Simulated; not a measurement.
**TeO2 under a change: pressure 30 GPa**

Start from TeO2 (space group P2_12_12_1, No. 19; a = 4.9964 Å, b = 4.9993 Å, c = 7.6534 Å).

One thing is altered: cell and atoms relaxed at a pressure of 30 GPa.

The values are results of DFT with PBE, PAW potentials and a 420 eV plane-wave cutoff, scalar-relativistic without spin-orbit coupling, earlier PAW set, not measurements. Settings: 6×6×4 k-points, 0.05 eV Fermi–Dirac smearing.

The volume per atom drops by 4.86 Å³, from 15.93 Å³ to 11.07 Å³ and the density rises by 2.437 g/cm³, from 5.55 g/cm³ to 7.98 g/cm³. The shortest interatomic distance grows by 0.0229 bohr to 3.626 bohr and the enthalpy H = E + PV relative to the base's energy is +2.38 eV/atom. The band gap decreases by 0.373 eV, from 2.90 eV to 2.52 eV and the gap character becomes indirect, k = (-1/2, 0, 1/4) in the run's primitive reciprocal basis → k = (0, 1/3, 1/4) in the run's primitive reciprocal basis (base: indirect, Y–Γ (60 % along) → k = (0.167, 1/3, 0) in the run's primitive reciprocal basis). The smallest direct gap rises by 0.12 eV to 3.08 eV and the width of the top valence band increases by 0.23 eV (0.80 eV → 1.03 eV).

Final structure:

```
TeO2
1.0
    3.82611     0.00000     0.00000
    0.00000     4.96544     0.00000
    0.00000     0.00000     6.99055
Te O
4 8
Direct
  0.80731   0.50514   0.37977
  0.69269   0.49486   0.87977
  0.30731   0.99486   0.62023
  0.19269   0.00514   0.12023
  0.55465   0.09617   0.94153
  0.94535   0.90383   0.44153
  0.05465   0.40383   0.05847
  0.44535   0.59617   0.55847
  0.44031   0.20396   0.32239
  0.05969   0.79604   0.82239
  0.94031   0.29604   0.67761
  0.55969   0.70396   0.17761
```

From pressure 30 GPa on, the axis ratios lie over 15 % from the base's, so the cell there is far from its starting form. With Te present, leaving out spin-orbit coupling can change the band edges. Load acts through the strain it causes; cell and atoms are relaxed under it. No phonon test of stability was made. No other phases were tried under pressure. Along this pressure series the structure jumps between pressure 9 GPa and pressure 15 GPa; cells beyond that are another form of it.
